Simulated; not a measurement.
## BaS: response to strain

The reference is BaS in the rock salt structure (space group Fm-3m, No. 225).

```xyz
2
Lattice="0.0000 3.2144 3.2144 3.2144 0.0000 3.2144 3.2144 3.2144 0.0000" Properties=species:S:1:pos:R:3 pbc="T T T"
Ba     0.0000     0.0000     0.0000
S      3.2144     3.2144     3.2144
```

Cartesian axes are those of the cell as printed.

Strains are applied to the cell and any free atomic positions relax; under biaxial strain the out-of-plane vector relaxes too.

Level of theory: PBE, no spin-orbit coupling.

Notes on the quantities. energy relative to the base: free energy F.

```csv
"biaxial strain, plane normal [001], relaxed out of plane (%)",energy relative to the base (meV/atom)
-3,21.2
-2.5,?
-2,9.0
-1.5,5.0
-1,2.1
-0.5,0.5
0,0.0
```

### Question
Fit ΔE = Aε² + Bε³ (ε in %) to the rows shown and predict the withheld row.

### Answer
Least squares on the printed values gives A = 2.05 and B = -0.10 meV/atom (largest residual 0.0 meV/atom); this predicts 14.4 meV/atom, and the run gives 14.4 meV/atom, in agreement.

No phonon test of stability was made.
